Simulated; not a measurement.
An input (PBEsol-D3(BJ), PAW, cutoff 420 eV, no spin-orbit coupling, earlier PAW set):

Input:
```yaml
crystal:
  lattice:
    - [2.9752979738, 0, 0]
    - [-1.4876489869, 2.5766836291, 0]
    - [0, 0, 6.3761497739]
  atoms:
    - { symbol: Ta, position: [0, 0, 0] }
    - { symbol: W, position: [0.3333333333, 0.6666666667, 0.3406232515] }
    - { symbol: W, position: [0.6666666667, 0.3333333333, 0.6593767485] }
basis: { ecutwfc: 420, ecutrho_ratio: 4, xc_grid: 2, fft_grid_basis: typed }
kpoints: { mp_grid: { grid: [18, 18, 8] } }
hamiltonian:
  xc: pbesol
  dispersion: d3bj
  pseudopotentials: { paw: { folder: ./paw }, kind: paw }
scf: { occupations: { method: fermi_dirac, width: 0.05 }, convergence: { dr2_threshold: 0.0000000003 } }
output: { forces: true, stress: true }
checkpoint: { write: state.ck, write_every: 1000 }
```

**Question.** Which symmetry and how many k-points will the program report, and about how many plane waves at Γ?

**Answer.** Space group P-3m1 (ITA 164) with 12 operations, k-points 266 of 2592, and 921 plane waves at Γ.

No phonon test of stability was made. All final runs are without spin polarisation. The cell was made from TaS2 by this change: S → W; the result is a hypothetical phase, not in the database extracts checked. TaW2 changed shape or symmetry markedly on relaxing and may have left the parent's structure type.
